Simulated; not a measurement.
## The (100) surface of 3C silicon carbide in its 1x1 cell (cut with top plane Si, bottom plane Si), relaxed from an ideal cut (the real face may reconstruct), outermost plane spacing 1.10 Å in the ideal cut (one of several cuts of this face), with 1 Si a cell over the bulk's ratio, from a spin-polarised start

Calculation: PBE (plane waves to 420 eV, PAW).

Model: 11-atom slab, C5Si6, 11.0 Å thick at the start, 8x8x1 mesh, Fermi-Dirac 0.025 eV, dipole correction, all atoms relaxed; symmetry of the start imposed; spin-polarised from one start with parallel moments (other orders not tried), no spin-orbit, no U. The starting moment vanished.

| Quantity | Value |
|---|---|
| ionisation potential (bulk valence edge below the top vacuum level) | 6.22 eV |
| electron affinity (the ionisation potential less the bulk band gap) | 4.84 eV |
| gap of the slab on its k-mesh | 0.24 eV |
| highest filled level below the top vacuum level | 5.75 eV |
| energy released by relaxation | 0.008 eV |
| magnetic moment of the cell | 0.00 μB |
| cost | very roughly 3 core-minutes |
